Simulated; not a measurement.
Consider a 16-atom cell of W(C,N) started in the WC type structure, site fractions C 0.500, N 0.500, short-range order -0.50 in the first shell of the mixed sites (0 is random, a negative value favours unlike neighbours), space group Imm2 at the end, an ordered arrangement that its symmetry holds. Its start:

```
CELL_PARAMETERS angstrom
     -2.89698     5.02675     0.00000
     -2.89698    -5.02675     0.00000
      2.89698     0.00000     5.77970
ATOMIC_POSITIONS crystal
  W  0.00294 0.50211 0.00505
  W  0.24789 0.74706 0.49495
  W  0.49789 0.49706 0.99495
  W  0.75294 0.75211 0.50505
  W  0.99789 0.99706 0.99495
  W  0.25294 0.25211 0.50505
  W  0.50294 0.00211 0.00505
  W  0.74789 0.24706 0.49495
  C  0.95736 0.29264 0.25000
  N  0.20848 0.54152 0.75000
  N  0.45848 0.29152 0.25000
  C  0.70736 0.54264 0.75000
  N  0.95848 0.79152 0.25000
  C  0.20736 0.04264 0.75000
  C  0.45736 0.79264 0.25000
  N  0.70848 0.04152 0.75000
```

The mixing enthalpy is taken against the end members in the WC type type (which need not be the stable form of WC and WN), relaxed in the same cell and mesh.

Computed with PBE (plane waves to 420 eV, PAW). No spin–orbit coupling; with elements this heavy it can move edges by tenths of an eV. Its k-point mesh 7×7×6, Fermi–Dirac width 0.05 eV.

```
end member  weight  volume per atom (Å³)
----------  ------  --------------------
WC           0.500                 10.53
WN           0.500                 10.34
```

Problem. Predict the alloy's volume, bond lengths and mixing enthalpy.

Solution. 
* **volume per atom**: 10.41 Å³
* **C–W bonds**: 2.199 Å on average, from 2.191 to 2.214 (24)
* **N–W bonds**: 2.201 Å on average, from 2.183 to 2.211 (24)
* **mixing enthalpy per site of the mixed sublattice**: -159 meV
* **departure of the mean lattice parameter from Vegard's line**: under 0.15 %, inside the noise of the relaxations
